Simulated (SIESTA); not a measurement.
Worked example: self-consistent single point of SiSe2 (Ibam, 6 atoms in the cell) in SIESTA.

Computed with SIESTA with LDA PW92, numerical atomic orbitals DZP, PseudoDojo LDA standard norm-conserving potentials (rewritten from UPF to PSML).

```xyz
6
Lattice="-3.3560 4.7488 2.9508 3.3560 -4.7488 2.9508 3.3560 4.7488 -2.9508" Properties=species:S:1:pos:R:3 pbc="T T T"
Si     0.0000     0.0000     4.4262
Si     0.0000     0.0000     1.4754
Se     1.2704    -1.2001     2.9508
Se     2.0856     5.9489     0.0000
Se     1.2704     1.2001     0.0000
Se     2.0856     3.5487     2.9508
```

Reference input (self-consistent single point, DFT, GGA PBE, numerical atomic orbitals DZP, PseudoDojo PBE standard norm-conserving potentials (rewritten from UPF to PSML)): XC.functional = GGA; XC.authors = PBE; potentials = PseudoDojo PBE standard; PAO.BasisSize = DZP; PAO.EnergyShift = 0.005 Ry; MeshCutoff = 400 Ry; kgrid.MonkhorstPack = 3 3 3; OccupationFunction = FD; ElectronicTemperature = 10 K; MaxSCFIterations = 150; SCF.Mixer.Method = Pulay; SCF.Mixer.Weight = 0.25. This run's input differs from it in these lines:

```diff
@@ -1,2 +1,2 @@
-# files in the folder: Si.psml Se.psml (PseudoDojo PBE standard)
+# files in the folder: Si.psml Se.psml (PseudoDojo LDA standard)
 SystemName  SiSe2
@@ -26,4 +26,4 @@
 
-XC.functional                GGA
-XC.authors                   PBE
+XC.functional                LDA
+XC.authors                   PW92
 PAO.BasisSize                DZP
```

Output (repeated stretches shortened):

```
        iscf     Eharris(eV)        E_KS(eV)     FreeEng(eV)     dDmax    Ef(eV) dHmax(eV)
   scf:    1   -13413.347422   -13419.047651   -13419.047651  1.035489 -5.012010  2.025869
   scf:    2   -13419.768481   -13419.493637   -13419.493637  0.047935 -5.083948  0.594165
   scf:    3   -13419.555214   -13419.536162   -13419.536162  0.023894 -5.232451  0.403873
   scf:    4   -13419.546571   -13419.542140   -13419.542140  0.019975 -5.449194  0.028299
   scf:    5   -13419.542080   -13419.542260   -13419.542260  0.006413 -5.473347  0.031946
   scf:    6   -13419.542379   -13419.542403   -13419.542403  0.001280 -5.478170  0.008708
   scf:    7   -13419.542420   -13419.542415   -13419.542415  0.000351 -5.478335  0.000795
   scf:    8   -13419.542415   -13419.542415   -13419.542415  0.000035 -5.478432  0.000237
SCF Convergence by DM+H criterion
max |DM_out - DM_in|         :     0.0000354337
max |H_out - H_in|      (eV) :     0.0002371013
SCF cycle converged after 8 iterations

Using DM_out to compute the final energy and forces

siesta: E_KS(eV) =           -13419.5424

siesta: E_KS - E_eggbox =    -13419.5424

siesta: Atomic forces (eV/Ang):
     1    0.000025   -0.000013    0.000010
     2   -0.000025    0.000013   -0.000010
     3    0.406016   -0.379627    0.000176
     4   -0.406016    0.379627   -0.000176
     5    0.406243    0.379702    0.000155
     6   -0.406243   -0.379702   -0.000155
   Tot   -0.000000    0.000000    0.000000
   Max    0.406243
   Res    0.262080    sqrt( Sum f_i^2 / 3N )
   Max    0.406243    constrained

   [... lines left out ...]
siesta: FreeEng =    -13419.542415
   [... lines left out ...]
siesta:     0.001884   -0.000005   -0.000002
siesta:    -0.000005    0.002199    0.000009
siesta:    -0.000002    0.000009   -0.004164

siesta: Cell volume =        188.105897 Ang**3

siesta: Pressure (static):
siesta:                Solid            Molecule  Units
siesta:           0.00000029         -0.00002210  Ry/Bohr**3
siesta:           0.00002689         -0.00202890  eV/Ang**3
siesta:           0.04307679         -3.25064845  kBar
```

The run converged in 8 iterations. Against the reference run the pressure goes from 2.91 to 0.00 GPa, the largest force goes from 0.913 to 0.556 eV/Å and the gap on the mesh goes from 2.411 to 2.262 eV.

The starting cell comes from a database of computed structures (which also holds hypothetical and non-ambient phases and stackings), without a prior relaxation at this level. Its lattice was rescaled by a random factor within 2.5 % of one. Values carry the incompleteness of an atom-centred basis.
